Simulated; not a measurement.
# A computed series for SnTe: pressure series

Take SnTe in the rock salt structure (space group Fm-3m, No. 225; a = 6.4093 Å) as the base.

Cell and atoms are relaxed at each pressure.

Level of theory: Kohn–Sham DFT with the PBE functional, run with PAW and 420 eV plane waves, spin-orbit coupling left out.

Computed cases, in order: pressure −2 GPa; pressure −1 GPa; 0 GPa (base); pressure 0.9 GPa; pressure 15 GPa; pressure 22.5 GPa; pressure 30 GPa.

Problem. Between which two neighbouring cases does the band gap first fall below 0.01 eV?

Solution. Between 0 GPa (base) (0.05 eV) and pressure 0.9 GPa (below 0.01 eV). The whole series: pressure −2 GPa: 0.20 eV; pressure −1 GPa: 0.12 eV; 0 GPa (base): 0.05 eV; pressure 0.9 GPa: below 0.01 eV; pressure 15 GPa: zero; pressure 22.5 GPa: zero; pressure 30 GPa: zero.

The closing of the gap belongs to these scalar runs: spin-orbit coupling, left out here, matters as much as such small gaps. With it, the band order of rock salt SnTe at L is already inverted without pressure, and compression then widens the gap at L instead of closing it. Load acts through the strain it causes; cell and atoms are relaxed under it. Whether these cells are dynamically stable was not tested. Competing high-pressure phases were not computed. The final runs are not spin-polarised. A zero or small gap of SnTe can be the functional's error rather than a property of the material.
